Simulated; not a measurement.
**BN: response to strain**

Base system: BN in the zinc blende structure (space group F-43m, No. 216; a = 3.610 Å).

Strains are applied to the cell and any free atomic positions relax.

Method: r2SCAN, no spin-orbit coupling.

Notes on the quantities. energy relative to the base: free energy F; hole mass: degenerate bands, along [100].

| variant | energy relative to the base | hole mass | band gap |
|---|---|---|---|
| base | 0 meV/atom | 0.48, 0.51, 0.51 mₑ (at Γ) | 5.00 eV |
| isotropic strain −3.00 % | +63 meV/atom | 0.49, 0.49, 0.51 mₑ (at Γ) | 5.12 eV |
| isotropic strain −2.50 % | +43 meV/atom | 0.50 mₑ (at Γ) | 5.10 eV |
| isotropic strain −2.00 % | +27 meV/atom | 0.50 mₑ (at Γ) | 5.08 eV |
| isotropic strain −1.50 % | +15 meV/atom | 0.50 mₑ (at Γ) | 5.06 eV |
| isotropic strain −1.00 % | +6.6 meV/atom | 0.50 mₑ (at Γ) | 5.04 eV |
| isotropic strain −0.50 % | +1.6 meV/atom | 0.48, 0.51, 0.51 mₑ (at Γ) | 5.02 eV |

Masses are band curvatures over ±0.01 Å⁻¹ around the edge. No phonon test of stability was made.
